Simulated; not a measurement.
# How far PBE and PBEsol part for Ge

Consider Ge (space group P6_3/mmc, No. 194; a = 4.067 Å, c = 13.336 Å; a cell from a computed database, its experimental status unchecked).

(Cell as relaxed with PBE.)

Levels (PAW, earlier PAW set): PBE (420 eV, no spin-orbit coupling); PBEsol (420 eV, no SOC).

Each level relaxes its own structure.

| quantity | PBE | PBEsol |
|---|---|---|
| volume per atom | 23.88 Å³ | 22.82 Å³ |
| lattice parameter a | 7.686 bohr | 7.569 bohr |
| lattice parameter c | 25.201 bohr | 24.834 bohr |
| band gap | zero | zero |

PBE's volume per atom lies 1.06 Å³ above PBEsol's (4.7 %); PBE's lattice parameter a lies 0.117 bohr above PBEsol's (1.6 %); PBE's lattice parameter c lies 0.3676 bohr above PBEsol's (1.5 %); the two agree on the band gap. Neither level is exact; PBEsol is the comparison here, not a measurement.

Whether these cells are dynamically stable was not tested. Gaps under 0.05 eV, about the width of the smearing, are given as zero. This is not the structure that Ge has at room temperature and ambient pressure. The zero or small gap of Ge can change with the level of theory.
